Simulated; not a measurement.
System: L1₀ (CuAu-type) FePd. Method: r²SCAN+rVV10 (PAW).

Numerical settings: plane-wave cutoff 560 eV, 20×20×16 k mesh (along the axes of the cell as run), Fermi–Dirac smearing 0.05 eV, spin-polarised with parallel moments, scalar-relativistic PAW data made under PBE.

The cell is scaled about its equilibrium volume:

Shape and atoms are relaxed at each volume.

| V (Å³/atom) | P (GPa) | moment (μB per cell of 2 atoms) | c (Å) | a (Å) |
|---|---|---|---|---|
| 12.987 | 8.32 | 3.43 | 3.681 | 2.656 |
| 13.258 | 3.90 | 3.46 | 3.703 | 2.676 |
| 13.528 | 0.00 | 3.48 | 3.725 | 2.695 |
| 13.799 | -3.46 | 3.51 | 3.748 | 2.714 |
| 14.070 | -6.55 | 3.53 | 3.769 | 2.732 |

Note: the bulk modulus comes from volumes at which shape and atoms were relaxed.

The program is an electronic-structure code.
